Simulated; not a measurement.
Input and output of a relaxation of the atoms for K2S (cubic antifluorite, Fm-3m, lowered to I4mm by moving the S atom at the start; 3 atoms in the cell).

Method of the run: LDA (PW92), default PAW files made with PBE (plane waves).

The change in words: one atom moved by 0.15 angstrom; relax: default → atoms; relax.f_tol: default → 0.01 eV/Å. Reference geometry:
```xyz
3
Lattice="0.0000 3.6865 3.6865 3.6865 0.0000 3.6865 3.6865 3.6865 0.0000" Properties=species:S:1:pos:R:3 pbc="T T T"
K      1.8432     1.8432     1.8432
K      5.5297     5.5297     5.5297
S      0.0000     0.0000     0.0000
```

Reference input (self-consistent single point, DFT, LDA (PW92), plane waves, default PAW files made with PBE): basis.ecutwfc = 30.9 Ry; kpoints.mp_grid.grid = 6 6 6; hamiltonian.xc = lda; hamiltonian.pseudopotentials = {kind: paw} (the program's default PAW files); scf.occupations.method = fermi_dirac; scf.occupations.width = 0.0015 Ry. This run's input differs from it in these lines:

Input:
```diff
@@ -9,3 +9,3 @@
     - { symbol: K, position: [0.75000000, 0.75000000, 0.75000000] }
-    - { symbol: S, position: [0.00000000, 0.00000000, 0.00000000] }
+    - { symbol: S, position: [0.02034500, 0.02034500, -0.02034500] }
 basis:
@@ -23,2 +23,4 @@
     width: 0.0015 Ry
+relax:
+  f_tol: 0.01
 output:
```

Output, abridged:

```
   [... SCF lines of the steps left out ...]
relax step   1: F+E_penalty+E_count = -3865.38475880 eV  Δ(F+E_penalty+E_count) = +0.000e0 eV  max|allowed force component| = 3.028e-1 eV/Å  Δτ_max = 0.0000 Å  (6 SCF iters, dr2 threshold 2.50e-6 eV, accepted)
relax step   2: F+E_penalty+E_count = -3865.40254454 eV  Δ(F+E_penalty+E_count) = -1.779e-2 eV  max|allowed force component| = 1.410e-1 eV/Å  Δτ_max = 0.0534 Å  (4 SCF iters, dr2 threshold 5.73e-6 eV, accepted)
relax step   3: F+E_penalty+E_count = -3865.40747144 eV  Δ(F+E_penalty+E_count) = -4.927e-3 eV  max|allowed force component| = 4.143e-3 eV/Å  Δτ_max = 0.0452 Å  (4 SCF iters, dr2 threshold 1.24e-6 eV, accepted)
relax step   4: F+E_penalty+E_count = -3865.40747164 eV  Δ(F+E_penalty+E_count) = -2.042e-7 eV  max|allowed force component| = 4.259e-3 eV/Å  Δτ_max = 0.0000 Å  (3 SCF iters, accepted)
the relaxation is at rest under the 8 symmetry operations that the run kept from its start: a minimum is not shown …
Stability not checked: this state was not tested for a lower state beside it, because too few of the mixer's solves of this state at the end of the SCF gave a …
Free energy (F): -3865.407472 eV
Internal energy: -3865.407472 eV  (E = F + TS)
E sigma→0 (E₀):  -3865.407472 eV
Fermi energy:    3.496924 eV
--- Forces (eV/Å), atoms counted from 1 ---
  atom   1  K      0.00000000    -0.00000000     0.00214550
  atom   2  K      0.00000000     0.00000000     0.00214550
   [... lines left out ...]
  F+E_penalty+E_count = -3865.40747164 eV   max|allowed force component| = 4.259e-3 eV/Å
  atoms:
    - { symbol: K, position: [0.2566856135613205, 0.2566856135613205, 0.24331438643867942] }
    - { symbol: K, position: [0.7566856135613205, 0.7566856135613205, 0.7433143864386795] }
    - { symbol: S, position: [0.006973772877358867, 0.006973772877358867, -0.006973772877358867] }
```

The run converged.  The full log also holds: “iter 5 did not close the SCF: its close was put off for the readings that it lacked (scf_convergence_deferred on its scf_iter line)”.

Summary of the result:
Free energy E − TS (on the zero of these files): -3865.4075 eV
Top of the valence band (on the code's own zero): 2.39 eV
Gap on the k-point mesh: 2.14 eV
Pressure: -1.50 GPa
Largest force (vector length): 0.004 eV/Å
Relaxation steps: 4

The starting cell has typed, rounded lattice constants, without a prior relaxation at this level. Its lattice was rescaled by up to half a per cent. For this run, on top of that: one atom moved by 0.15 angstrom. The relaxation keeps the symmetry of its start, so its end need not be a minimum. The program's pressure includes its estimate of the finite-basis (Pulay) stress.
